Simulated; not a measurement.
Starting geometry of a relaxation of a model of amorphous Ti16Te32, as a machine-learned potential (CHGNet) left it. It is a model cell: composition and starting density were chosen by hand, and all elements were melted together.

```
CELL_PARAMETERS angstrom
     11.07909     0.00000     0.00000
      0.00000    11.07909     0.00000
      0.00000     0.00000    11.07909
ATOMIC_POSITIONS crystal
  Ti 0.83656 0.25043 0.16341
  Ti 0.41251 0.81672 0.54702
  Ti 0.88561 0.60762 0.86256
  Ti 0.93565 0.72927 0.11568
  Ti 0.18811 0.63082 0.13987
  Ti 0.83015 0.07085 0.38800
  Ti 0.28424 0.29635 0.36066
  Ti 0.36079 0.64589 0.76818
  Ti 0.33341 0.51192 0.52636
  Ti 0.68980 0.18717 0.62332
  Ti 0.72806 0.49588 0.22715
  Ti 0.91113 0.29859 0.53005
  Ti 0.44187 0.05887 0.68191
  Ti 0.94653 0.00569 0.12885
  Ti 0.18165 0.14270 0.09946
  Ti 0.41155 0.21988 0.96891
  Te 0.14462 0.50863 0.35575
  Te 0.54714 0.61010 0.60309
  Te 0.84356 0.70761 0.65211
  Te 0.35785 0.39718 0.79180
  Te 0.80544 0.38919 0.74160
  Te 0.26038 0.06376 0.85709
  Te 0.36769 0.71929 0.32061
  Te 0.40186 0.65745 0.01516
  Te 0.70866 0.03931 0.16922
  Te 0.51576 0.83981 0.77662
  Te 0.96613 0.86243 0.34051
  Te 0.19708 0.71057 0.59814
  Te 0.89504 0.87175 0.92065
  Te 0.70077 0.65225 0.01666
  Te 0.12608 0.64759 0.89382
  Te 0.47417 0.47087 0.31198
  Te 0.14607 0.33674 0.59755
  Te 0.27614 0.02550 0.49720
  Te 0.86757 0.53447 0.44614
  Te 0.91024 0.07240 0.62348
  Te 0.40366 0.13121 0.21124
  Te 0.45628 0.27649 0.55588
  Te 0.62957 0.34166 0.05157
  Te 0.94621 0.48095 0.09727
  Te 0.70680 0.28806 0.38072
  Te 0.25658 0.37851 0.09730
  Te 0.61372 0.12641 0.85034
  Te 0.16410 0.88343 0.12550
  Te 0.61314 0.98273 0.49666
  Te 0.04066 0.19727 0.30784
  Te 0.97591 0.19036 0.96348
  Te 0.72873 0.73846 0.27136
```

Method: PBE-D3(BJ), scalar-relativistic without spin-orbit coupling, PAW (unnamed code default set, large-core Te) (plane waves to 420 eV). Sampling: one k-point at (1/4, 1/4, 1/4); Fermi-Dirac width 0.05 eV; no spin polarisation. One k-point is coarse where levels lie close to the Fermi energy, as here: forces can move by some tenths of an eV/Å on a denser mesh. The cell may change its volume and shape.

Cut-offs for bonds: Ti-Ti 3.84 Å, Ti-Te 3.36 Å, Te-Te 3.31 Å.

Task: What does the relaxation do?

Result: The energy falls by 65 meV/atom in 20 steps, and the largest force component goes from 0.87 to 0.027 eV/Å. Self-consistency was reached. The volume changes by -5.8 %, to 1281.6 Å³ (the energy change holds a step of up to some meV/atom where a fresh plane-wave basis is taken at the new cell). Stress components of up to 0.0 GPa stay. Mean coordination at one set of cut-offs (metal atoms count anions alone where O, N, F or Cl are present): Ti 8.94 to 9.25, Te 3.84 to 4.19.

Task: How do the atoms move (Å, apart from the cell's own change and a common shift)?

Result: 
```tsv
atom	dx	dy	dz
Te26	-0.68	0.68	0.12
Ti13	-0.63	0.50	-0.31
Te33	0.62	-0.55	0.12
Te31	0.22	-0.79	-0.03
Ti12	0.65	0.42	-0.22
Te29	-0.76	-0.17	0.15
Te19	0.63	0.42	0.20
Te30	-0.19	-0.62	-0.39
Te20	0.61	0.32	0.22
Te24	-0.09	0.58	0.25
Ti4	-0.55	-0.10	0.28
Te21	0.58	0.05	-0.25
Te48	-0.61	0.04	0.00
Te27	-0.56	0.01	0.20
Te34	-0.34	-0.33	-0.30
Te18	0.12	0.49	0.15
Te38	0.43	0.29	-0.08
Te17	0.15	-0.47	0.07
Te44	-0.37	-0.27	0.17
Te41	0.44	0.12	-0.04
Ti7	0.15	-0.38	0.07
Te43	-0.14	0.24	-0.31
Te28	0.00	-0.37	0.13
Te35	0.17	0.34	-0.06
Te46	0.05	-0.28	-0.17
Ti10	0.23	0.06	-0.22
Te36	0.21	0.23	-0.05
Ti8	0.10	0.14	0.25
Ti15	0.03	-0.23	-0.15
Ti9	0.25	-0.05	0.08
Te23	-0.14	-0.12	0.18
Te22	-0.24	0.06	-0.02
Ti14	-0.20	-0.13	0.01
Te45	-0.20	0.12	-0.04
Ti11	-0.10	0.11	0.17
Te25	-0.16	-0.01	-0.14
Te37	0.08	-0.19	-0.05
Ti3	0.18	0.00	0.02
Ti1	0.14	-0.01	-0.12
Te47	-0.08	-0.12	-0.10
Ti6	-0.16	0.04	0.01
Ti2	-0.13	0.10	0.04
Te42	0.10	-0.13	0.01
Ti5	-0.08	-0.12	0.08
Te39	0.14	-0.06	0.02
Ti16	-0.02	0.13	-0.02
Te32	0.12	-0.04	0.00
Te40	0.02	0.09	0.06
```
